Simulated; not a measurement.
Consider MoTe2 in the 2H-MoS2 type structure (space group P6_3/mmc, No. 194; a = 3.497 Å, c = 13.697 Å; layered, stacked along the Cartesian z axis).

It is then changed as follows: a free-standing slab of 1 layer (3 atoms, 3 a layer) is cut normal to the stacking axis, with 15 Å of vacuum and the in-plane cell relaxed.

Levels (PAW, earlier PAW set): PBE-D3(BJ) (420 eV, no spin-orbit coupling); PBE+SOC (420 eV, spin-orbit coupling included).

The geometry is relaxed with PBE-D3(BJ).

PBE-D3(BJ) width of the top valence band: 0.86 eV
PBE-D3(BJ) electron mass: 0.60 mₑ (at K)
PBE-D3(BJ) band gap: 1.19 eV

What does PBE+SOC give at this geometry for the width of the top valence band, electron mass and band gap?

The width of the top valence band grows by 0.04 eV, from 0.86 eV to 0.90 eV; the electron mass (in plane) goes from 0.60 mₑ (at K) to 0.54 mₑ (at K); the band gap decreases by 0.14 eV (1.19 eV → 1.05 eV).

Single points use the geometry relaxed with PBE-D3(BJ). The spin-orbit shifts are approximate. Spin-orbit coupling, missing from the scalar runs, can matter with Te. Effective masses come from finite differences of ±0.01 Å⁻¹. No phonon test of stability was made. The D3 term's C6 switches between coordination references near this geometry, which can add small steps to energies.
